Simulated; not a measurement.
A (0001) superlattice of 4 layers of AlN and 4 of GaN (both in the wurtzite type), in-plane lattice that of GaN; the cell holds Al4N8Ga4. The layers are 9.9 Å (AlN) and 10.5 Å (GaN) thick, and the averaged potential energy of an electron has a slope of +5.4 MV/cm × e in AlN.

Level of theory: PBE (plane waves to 420 eV, PAW). Scalar-relativistic, without spin–orbit coupling. Its k-point mesh 9×9×1, Fermi–Dirac width 0.01 eV.

What slope does periodicity ask of GaN, and what drop builds up across AlN?

The potential must return over a period, so the slope in GaN is −(+5.4) × 9.9 / 10.5 = -5.1 MV/cm × e if the steps at the two interfaces cancel; the supercell shows -4.2. The drop across AlN is 0.54 eV.
